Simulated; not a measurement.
# A computed series for ZnS: response to strain

Start from ZnS in the wurtzite structure (space group P6_3mc, No. 186).

```xyz
4
Lattice="3.8453 0.0000 0.0000 -1.9226 3.3301 0.0000 0.0000 0.0000 6.3052" Properties=species:S:1:pos:R:3 pbc="T T T"
Zn     0.0000     2.2201     0.0014
Zn     1.9226     1.1100     3.1540
S      0.0000     2.2201     2.3630
S      1.9226     1.1100     5.5156
```

Cartesian axes are those of the cell as printed.

Strains are applied to the cell and any free atomic positions relax.

The values are results of PBE/PAW, no spin-orbit coupling, not measurements.

Notes on the quantities. energy relative to the base: free energy F; pressure: mean of the normal stresses, compression positive.

```tsv
case	electron mass	energy relative to the base	volume per atom	band gap	pressure
base	0.16 mₑ along c, 0.18 mₑ across (at Γ)	0 meV/atom	20.18 Å³	2.08 eV	0.00 GPa
uniaxial strain ε_xx = −3.00 %	___	+6.8 meV/atom	19.58 Å³	2.09 eV	2.20 GPa
uniaxial strain ε_xx = −2.40 %	___	+4.3 meV/atom	19.70 Å³	2.09 eV	1.73 GPa
uniaxial strain ε_xx = −1.80 %	0.16 mₑ along z, 0.18 mₑ across (at Γ)	___	19.82 Å³	2.09 eV	1.28 GPa
uniaxial strain ε_xx = −1.20 %	0.16 mₑ along z, 0.18 mₑ across (at Γ)	+1.1 meV/atom	19.94 Å³	2.09 eV	0.84 GPa
uniaxial strain ε_xx = −0.60 %	0.16 mₑ along z, 0.18 mₑ across (at Γ)	+0.3 meV/atom	20.06 Å³	2.08 eV	0.41 GPa
```

### Question
What belongs in the blanks?

### Answer

- uniaxial strain ε_xx = −3.00 %, electron mass: 0.19 mₑ along x, 0.18 mₑ along y, 0.16 mₑ along z (at Γ)
- uniaxial strain ε_xx = −2.40 %, electron mass: 0.16 mₑ along z, 0.19 mₑ across (at Γ)
- uniaxial strain ε_xx = −1.80 %, energy relative to the base: +2.4 meV/atom

Effective masses come from finite differences of ±0.01 Å⁻¹. Stability against distortions was not tested.
